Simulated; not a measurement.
**What Te → Sn does to Bi2Te3**

Take Bi2Te3 in the Bi2Te3 type structure (space group R-3m, No. 166; a = 4.3157 Å, c = 29.6222 Å (hexagonal axes)) as the base.

One thing is altered: every Te is replaced by Sn, then cell and atoms are relaxed.

Calculations: PBEsol-D3(BJ) (plane waves to 420 eV, PAW, spin-orbit coupling left out), earlier PAW set. Settings: 13×13×13 k-points, 0.05 eV Fermi–Dirac smearing, for the changed cell.

```tsv
quantity	base	changed	shift
lattice parameter a	4.316 Å	4.360 Å	+0.044 Å
c/a ratio	6.864	6.038	-0.826
space group	R-3m (No. 166)	R-3m (No. 166)	–
shortest interatomic distance	3.036 Å	2.999 Å	-0.037 Å
band gap	0.18 eV	zero	–
```

Spin-orbit coupling, missing from the scalar runs, can matter with Bi and Te. Whether these cells are dynamically stable was not tested. As relaxed here, Sn3Bi2 is a hypothetical phase, not in the database extracts checked. Bi2Te3 is a narrow-gap semiconductor in reality too, but spin-orbit coupling inverts its band edges at Γ, so the gap found here without it, which is direct at Γ, is not comparable with the measured one.

The program is an electronic-structure code.
